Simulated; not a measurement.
## TiAl3 with two functionals, H interstitial (started 1.81 Å from the nearest host atom)

Consider an 8-atom supercell of TiAl3 (space group I4/mmm, No. 139; a = 3.8456 Å, c = 8.6194 Å) at its relaxed geometry.

(Cell as relaxed with PBE.)

Levels (PAW, earlier PAW set): PBE (420 eV, scalar-relativistic without spin-orbit coupling); r2SCAN (500 eV, no spin-orbit coupling).

Each level relaxes its own structure.

One thing is altered: one H atom is added in an open site, starting 1.81 Å from the nearest host atom, atoms relaxed at fixed cell, starting from a slightly rattled geometry.

```tsv
quantity	PBE	r2SCAN
final site of the added atom	1 Ti at 1.80 Å and 4 Al at 2.00 Å	(withheld)
pressure	1.5 GPa	(withheld)
largest displacement of a host atom from its site in the perfect cell	0.04 Å	(withheld)
```

Given the PBE results, estimate those of r2SCAN.


- final site of the added atom, r2SCAN: 1 Ti at 1.79 Å and 4 Al at 1.99 Å
- pressure, r2SCAN: 1.6 GPa
- largest displacement of a host atom from its site in the perfect cell, r2SCAN: 0.04 Å

Both put the H atom in the same kind of site, next to one Ti and four Al, with distances that differ by only 0.01 Å; they also agree on the largest displacement of a host atom from its site in the perfect cell. Neither level is exact; r2SCAN is the comparison here, not a measurement.

The cell is small, so the values are those of an ordered compound at a high defect concentration; dilute-limit values will differ. All final runs are without spin polarisation.
